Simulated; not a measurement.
We look at the energy of one form of C over another. The value is E(A) − E(B), in meV per atom.

A: C (sp3 polytype, P6₃/mmc), 12 atoms in the cell; this is a structure built by hand that this text hasn't matched to a measured one, k-point mesh 18×18×4 on the run's own vectors.
```
CELL_PARAMETERS angstrom
      2.52050     0.00000     0.00000
     -1.26025     2.18281     0.00000
      0.00000     0.00000    12.42905
ATOMIC_POSITIONS crystal
  C  0.00000 0.00000 0.81314
  C  0.33333 0.66667 0.85491
  C  0.33333 0.66667 0.97923
  C  0.66667 0.33333 0.02077
  C  0.66667 0.33333 0.14509
  C  0.00000 0.00000 0.18686
  C  0.00000 0.00000 0.31314
  C  0.66667 0.33333 0.35491
  C  0.66667 0.33333 0.47923
  C  0.33333 0.66667 0.52077
  C  0.33333 0.66667 0.64509
  C  0.00000 0.00000 0.68686
```

B: C (sp3 polytype, P6₃/mmc), 60 atoms in the cell; this is a structure built by hand that this text hasn't matched to a measured one, k-point mesh 15×15×1 on the run's own vectors.
```yaml
crystal:
  lattice:
    - [2.52450, 0.00000, 0.00000]
    - [-1.26225, 2.18628, 0.00000]
    - [0.00000, 0.00000, 61.91864]
  atoms:
    - { symbol: C, position: [0.00000, 0.00000, 0.00018] }
    - { symbol: C, position: [0.33333, 0.66667, 0.00856] }
    - { symbol: C, position: [0.33333, 0.66667, 0.03351] }
    - { symbol: C, position: [0.66667, 0.33333, 0.04184] }
    - { symbol: C, position: [0.66667, 0.33333, 0.06682] }
    - { symbol: C, position: [0.00000, 0.00000, 0.07514] }
    - { symbol: C, position: [0.00000, 0.00000, 0.10012] }
    - { symbol: C, position: [0.33333, 0.66667, 0.10845] }
    - { symbol: C, position: [0.33333, 0.66667, 0.13342] }
    - { symbol: C, position: [0.66667, 0.33333, 0.14175] }
    - { symbol: C, position: [0.66667, 0.33333, 0.16673] }
    - { symbol: C, position: [0.00000, 0.00000, 0.17506] }
    - { symbol: C, position: [0.00000, 0.00000, 0.20003] }
    - { symbol: C, position: [0.33333, 0.66667, 0.20836] }
    - { symbol: C, position: [0.33333, 0.66667, 0.23334] }
    - { symbol: C, position: [0.66667, 0.33333, 0.24166] }
    - { symbol: C, position: [0.66667, 0.33333, 0.26664] }
    - { symbol: C, position: [0.00000, 0.00000, 0.27497] }
    - { symbol: C, position: [0.00000, 0.00000, 0.29994] }
    - { symbol: C, position: [0.33333, 0.66667, 0.30827] }
    - { symbol: C, position: [0.33333, 0.66667, 0.33325] }
    - { symbol: C, position: [0.66667, 0.33333, 0.34158] }
    - { symbol: C, position: [0.66667, 0.33333, 0.36655] }
    - { symbol: C, position: [0.00000, 0.00000, 0.37488] }
    - { symbol: C, position: [0.00000, 0.00000, 0.39986] }
    - { symbol: C, position: [0.33333, 0.66667, 0.40818] }
    - { symbol: C, position: [0.33333, 0.66667, 0.43316] }
    - { symbol: C, position: [0.66667, 0.33333, 0.44149] }
    - { symbol: C, position: [0.66667, 0.33333, 0.46644] }
    - { symbol: C, position: [0.00000, 0.00000, 0.47482] }
    - { symbol: C, position: [0.00000, 0.00000, 0.50018] }
    - { symbol: C, position: [0.66667, 0.33333, 0.50856] }
    - { symbol: C, position: [0.66667, 0.33333, 0.53351] }
    - { symbol: C, position: [0.33333, 0.66667, 0.54184] }
    - { symbol: C, position: [0.33333, 0.66667, 0.56682] }
    - { symbol: C, position: [0.00000, 0.00000, 0.57514] }
    - { symbol: C, position: [0.00000, 0.00000, 0.60012] }
    - { symbol: C, position: [0.66667, 0.33333, 0.60845] }
    - { symbol: C, position: [0.66667, 0.33333, 0.63342] }
    - { symbol: C, position: [0.33333, 0.66667, 0.64175] }
    - { symbol: C, position: [0.33333, 0.66667, 0.66673] }
    - { symbol: C, position: [0.00000, 0.00000, 0.67506] }
    - { symbol: C, position: [0.00000, 0.00000, 0.70003] }
    - { symbol: C, position: [0.66667, 0.33333, 0.70836] }
    - { symbol: C, position: [0.66667, 0.33333, 0.73334] }
    - { symbol: C, position: [0.33333, 0.66667, 0.74166] }
    - { symbol: C, position: [0.33333, 0.66667, 0.76664] }
    - { symbol: C, position: [0.00000, 0.00000, 0.77497] }
    - { symbol: C, position: [0.00000, 0.00000, 0.79994] }
    - { symbol: C, position: [0.66667, 0.33333, 0.80827] }
    - { symbol: C, position: [0.66667, 0.33333, 0.83325] }
    - { symbol: C, position: [0.33333, 0.66667, 0.84158] }
    - { symbol: C, position: [0.33333, 0.66667, 0.86655] }
    - { symbol: C, position: [0.00000, 0.00000, 0.87488] }
    - { symbol: C, position: [0.00000, 0.00000, 0.89986] }
    - { symbol: C, position: [0.66667, 0.33333, 0.90818] }
    - { symbol: C, position: [0.66667, 0.33333, 0.93316] }
    - { symbol: C, position: [0.33333, 0.66667, 0.94149] }
    - { symbol: C, position: [0.33333, 0.66667, 0.96644] }
    - { symbol: C, position: [0.00000, 0.00000, 0.97482] }
```

Computed with an electronic-structure code (plane waves, PAW), its PAW set soft_1, cutoff 420 eV, 500 eV for r2SCAN. The structures are at rest with PBE; other levels are single points on them. HSE06 runs on coarser k-point meshes, mended by the PBE difference between the two meshes. Neutral cells; Fermi-Dirac smearing of at most 0.05 eV in the solids, energies taken to zero width. The lattices are those relaxed with PBE, so at other levels the solids can be strained, which adds to the spread. Larger cells are relaxed from a start prepared with the learned potential CHGNet, on a coarser mesh till forces fall under 0.03 eV/Å, which some starts already meet. A dispersion term (D3(BJ), or D4 for r2SCAN) was computed beside these levels and is taken off wherever the name lacks it. Space groups of crystals are read within 0.01 Å. Nuclei at rest; no vibrational terms. The structures are the rest points that the relaxations reached, not proven lowest.

Estimate the value that r2SCAN returns for this input.

5 meV/atom for A less B, so C (sp3 polytype, P6₃/mmc) (B) lies lower.

How does the value move with the functional?


```json
[
 {"Method": "PBE", "value (meV/atom)": "5", "less r2SCAN": "0"},
 {"Method": "HSE06", "value (meV/atom)": "5", "less r2SCAN": "0"}
]
```

The levels shown span only 0 meV/atom, too little to tell them apart.

The program is an electronic-structure code.
